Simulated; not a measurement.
**PbS (Cmcm, No. 63, 4 atoms in the cell; start mp-1018115; high-pressure phase): band gap by level of theory**

No measured value is used here.

| level (code) | value (eV) | cell (Å³/atom) |
|---|---|---|
| LDA | 0.86 | 24.25 |
| PBEsol | 0.97 | 25.14 |
| r²SCAN | 1.37 | 26.69 |
| r²SCAN+rVV10 | 1.33 | 25.80 |

Computed values are for a static lattice. Levels without +SOC have no spin–orbit coupling; where heavier elements are present it shifts gaps, mostly down, and can invert bands.  Each level is taken at its own cell, relaxed to zero pressure although this is a high-pressure phase. The PBEsol and r²SCAN gaps are those on the 8×8×8 k-mesh, while the LDA and r²SCAN+rVV10 gaps use band edges found between mesh points. On the mesh alone LDA gives 0.93 eV, so much of the step from LDA to PBEsol may come from k-point sampling. Cutoffs differ between the levels. The program's density-functional and Hartree–Fock values are scalar-relativistic unless marked +SOC, with PAW data made under PBE.

A start named mp-… is a Materials Project structure, which need not be a measured phase.

The program is an electronic-structure code.
